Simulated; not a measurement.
# By hand: formation energy of the neutral Ti_i in TiO2 (rutile, P4₂/mnm)

Consider the formation energy of the neutral Ti_i in TiO2 (rutile, P4₂/mnm). Reaction: Ti (hcp) + 24 TiO2 (rutile) → cell A.

A: a supercell of 72 sites of TiO2 (rutile, P4₂/mnm) with Ti off the lattice sites (6 O at 1.91–2.03 Å); partly filled levels (a metallic host or states in the gap) with PBE; spin state with PBE: run without spin, though the electrons that the extra Ti brings can sit in Ti 3d states with local moments, so a spin-polarised state may lie lower and lower the formation energy.

The program with PAW potentials; structures come from PBE relaxations, nuclei static, no net charge. The program runs with its PAW set soft_1. Other levels take these structures. The lattices are those relaxed with PBE, so at other levels the solids can be strained. Larger cells are relaxed from a start prepared with the learned potential CHGNet, on a coarser mesh till forces fall under 0.03 eV/Å, which some starts already meet. A dispersion term (D3(BJ), or D4 for r2SCAN) was computed beside these levels and is taken off wherever the name lacks it. Space groups of crystals are read within 0.01 Å. Mesh and cell size may move defect energies by 0.1 eV or more. The value holds for the reservoirs listed; other chemical potentials shift it.

Total energies of the cells in eV, at zero smearing width. They compare only within one column; the weights balance every element.

```tsv
cell	atoms	weight	r2SCAN
A: TiO2:Ti_i	73	+1	-90016.74492
Ti (hcp)	2	−1/2	-5008.74349
TiO2 (rutile)	72	−1	-87510.60783
```

r2SCAN: (-90016.74492) − 1/2 × (-5008.74349) − (-87510.60783) = -1.765 eV.

What follows from the r2SCAN value: The value above is the Ti-rich limit, with Ti (hcp) as reservoir. The host forms with -3.31 eV/atom at this level, so before it gives way to its other element Δμ(Ti) can go down to -3.31 × 3 = -9.93 eV (other compounds narrow the range: next to Ti metal, rutile would turn into lower oxides such as Ti2O3, so the Ti-rich limit is a formal bound and its negative value doesn't mean that rutile fills with Ti_i by itself). The defect takes up 1 Ti, so the Ti-poor limit is -1.77 − 1 × (-9.93) = 8.16 eV.
